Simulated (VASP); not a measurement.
## LiCl: energy against strain

LiCl (rock salt, Fm-3m, 16.975 Å³/atom in the unstrained cell, whose lattice constant was set and not relaxed, so that some stress remains at zero strain; cube axes along x, y and z) under a strain ε along a cube axis (axis z), the other axes held. PBE in VASP (plane waves, PAW), 600 eV, 10×10×10 Γ-centred mesh, Gaussian smearing 0.05 eV; ions are relaxed, or left where forces stay under 0.02 eV/Å, within the symmetry of each cell.

Here s stands for strain and y for E less E0.

```csv
strain (%),E less E0 (meV/atom)
-1.50,0.96
-1.00,0.48
-0.50,0.16
0.00,0.00
0.50,-0.03
1.00,0.08
1.50,0.31
3.00,?
```

Taking a parabola for y over the 7 complete rows: Least squares gives y = -0.004 - 0.2100·s + 0.2838·s². Residuals (row less fit): 0.010, -0.010, -0.012, 0.004, 0.008, 0.010, -0.010; standard error 0.012 (degrees of freedom: 4). Twice the quadratic coefficient over the volume, 2 × 0.2838 meV × 10⁴ × 0.1602 / 16.975 Å³, is the elastic constant C11 = 54 ± 1 GPa (± standard error of the fit, which holds the terms cut off).

Task: What does the fit predict for y at s = 3.00, and how far is the calculated value from it?

Result: y = -0.004 - 0.2100 × 3.0 + 0.2838 × 3.0² = 1.920 meV/atom. The calculation gives 1.67 meV/atom, 0.250 meV/atom below the prediction (14.7 % of the range of y in the table). The row lies outside the fitted rows, so this is an extrapolation. From the scatter of the fitted rows alone, a prediction at this place has a standard error of 0.048 meV/atom, so the miss is 5.2 times that.

A polynomial of degree 3 through the 12 other runs of the series gives 1.66 there, so most of the miss is curvature that the fit leaves out. Rows are the converged runs of the series near zero and its far end, less any whose ions stayed unrelaxed beside relaxed ones; series whose fitted rows scatter by over a few per cent of the range, as at a crossing or softening among them, aren't shown in this form. Most that stay on the fit to the last digits aren't either.
